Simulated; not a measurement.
Unnamed-code run on Sn (R-3m, 2 atoms in the cell): self-consistent single point.

Method of the run: PBE (plane waves, PAW; the unnamed code).

```yaml
crystal:
  lattice:
    - [0.00000, 3.25423, 3.25423]
    - [3.25423, 0.00000, 3.25423]
    - [3.25423, 3.25423, 0.00000]
  atoms:
    - { symbol: Sn, position: [0.00443, 0.00443, 0.00443] }
    - { symbol: Sn, position: [0.25000, 0.25000, 0.25000] }
```

Reference input (self-consistent single point, DFT, PBE, plane waves, default PAW files): basis.ecutwfc = 420 eV; kpoints.mp_grid.grid = 7 7 7; hamiltonian.xc = pbe; hamiltonian.pseudopotentials = {kind: paw} (the program's default PAW files); scf.occupations.method = fermi_dirac; scf.occupations.width = 0.02 eV. This run's input differs from it in these lines:

Unnamed-code input:
```diff
@@ -10,3 +10,3 @@
 basis:
-  ecutwfc: 420.0
+  ecutwfc: 335.0
 kpoints:
```

Log, with long lists cut:

```
SCF iter   1: F=—  HF=-12048.350016 eV  |F-HF|=—  |Δ(HF+E_count)|=         —  Δρ=6.61e-4  dr2=3.05e-4  ethr=1.77e-3  ⟨swp⟩=6.1  Hψ=4208  notcnv=0
all-band conjugate gradients solve this SCF's bands
preconditioner: auto → none
SCF iter   2: F=—  HF=-12048.348990 eV  |F-HF|=—  |Δ(HF+E_count)|=   1.03e-3  Δρ=4.17e-4  dr2=1.46e-4  ethr=1.09e-6  ⟨swp⟩=2.0  Hψ=1914  notcnv=0
SCF iter   3: F=—  HF=-12048.349087 eV  |F-HF|=—  |Δ(HF+E_count)|=   9.71e-5  Δρ=1.35e-4  dr2=8.92e-6  ethr=5.21e-7  ⟨swp⟩=2.0  Hψ=1507  notcnv=0
SCF iter   4: F=—  HF=-12048.349121 eV  |F-HF|=—  |Δ(HF+E_count)|=   3.39e-5  Δρ=6.33e-5  dr2=2.15e-6  ethr=3.19e-8  ⟨swp⟩=2.0  Hψ=969  notcnv=0
SCF iter   5: F=—  HF=-12048.349126 eV  |F-HF|=—  |Δ(HF+E_count)|=   4.46e-6  Δρ=2.38e-5  dr2=2.95e-7  ethr=7.69e-9  ⟨swp⟩=2.0  Hψ=1388  notcnv=0
SCF iter   6: F=-12048.349126 eV  HF=-12048.349126 eV  |F-HF|=6.14e-8  |Δ(HF+E_count)|=   7.07e-8  Δρ=1.07e-5  dr2=5.76e-8  ethr=3.57e-10  ⟨swp⟩=6.1  Hψ=3583  notcnv=0
SCF 1 converged in 6 iterations: F = -12048.349126 eV  dr2 = 5.76e-8
Free energy (F): -12048.349126 eV
Internal energy: -12048.348731 eV  (E = F + TS)
E sigma→0 (E₀):  -12048.348928 eV
Entropy (-TS):   -0.000395 eV (-0.197 meV/atom)
Fermi energy:    7.668892 eV
--- Forces (eV/Å), atoms counted from 1 ---
  atom   1  Sn    -0.24574720    -0.24574720    -0.24574720
  atom   2  Sn     0.24574720     0.24574720     0.24574720
--- Stress (GPa, compression-positive) ---
        2.870350       0.669960       0.669960
        0.669960       2.870350       0.669960
        0.669960       0.669960       2.870350
  P = ⅓ Tr σ = 2.8703 GPa (28.703 kbar)
  The stress holds the Pulay correction. Without it, at fixed plane waves, as pw.x and ABINIT print it: P = 2.5912 GPa
```

The run converged in 6 iterations. Against the reference run the free energy rises by 4.9 meV/atom, the pressure moves little (2.85 to 2.87 GPa) and the largest force moves little (0.424 to 0.426 eV/Å).

The starting cell has typed, rounded lattice constants, without a prior relaxation at this level. Its lattice was rescaled by up to half a per cent. One atom was moved a little off its site on purpose. The unnamed code's pressure includes its estimate of the finite-basis (Pulay) stress. The cutoff lies below the one recommended for these files.
